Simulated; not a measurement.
Input:

```
YN
1.0
    0.00000     2.45302     2.57077
    2.45302     0.00000     2.57077
    2.45302     2.45302     0.00000
N Y
1 1
Direct
  0.00000   0.00000   0.00000
  0.50000   0.50000   0.50000
```

No spin polarisation.

The values are results of PBE, without spin-orbit coupling, earlier PAW set, not measurements. Γ-centred 12×12×12 mesh, Fermi–Dirac width 0.05 eV.

Problem. Predict the gap character and stress.

Solution. Gap character: indirect, Γ → X
Stress (xx, yy, zz, yz, xz, xy; compression positive): (-3.57, -3.57, -11.16, 0.00, 0.00, 0.00) GPa

The cells carry an imposed strain or load. Whether these cells are dynamically stable was not tested. The cell was made from YN in the rock salt structure (space group Fm-3m, No. 225) by this change: uniaxial strain ε_zz = +4.80 %. The zero or small gap of YN can change with the level of theory.
